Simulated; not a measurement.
# Hf: element substitutions

Take Hf in the hcp (Mg type) structure (space group P6_3/mmc, No. 194) as the base.

```
CELL_PARAMETERS angstrom
      3.19791     0.00000     0.00000
     -1.59896     2.76947     0.00000
      0.00000     0.00000     5.04735
ATOMIC_POSITIONS crystal
  Hf 0.33333 0.66667 0.75000
  Hf 0.66667 0.33333 0.25000
```

Each row replaces one element on all its sites; cell and atoms are relaxed.

Calculations: unnamed code, r2SCAN, PAW, cutoff 500 eV, without spin-orbit coupling.

Base values:

```
Property            Value
---------------  --------
Volume per atom  22.35 Å³
```

The aim is a volume per atom between 36.31 Å³ and 39.60 Å³. Which of these changes reaches it?
(A) Hf → Mn
(B) Hf → La
(C) Hf → Ce (non-magnetic)

B, Hf → La. It gives 38.02 Å³; Hf → Ce gives 25.27 Å³ (non-magnetic); Hf → Mn gives 15.23 Å³ (ferromagnetic, 3.7 μB per atom). Changes not listed may reach it too

Other magnetic orders were not ruled out. The state of the f shell was not checked for lower solutions. Swap products start from the parent's structure and symmetry; they can be hypothetical, and stability was not tested. The Ce run lost its starting moments and ended non-magnetic, which resembles the collapsed α phase; Ce with a local 4f moment, as in γ-Ce, has a clearly larger volume.
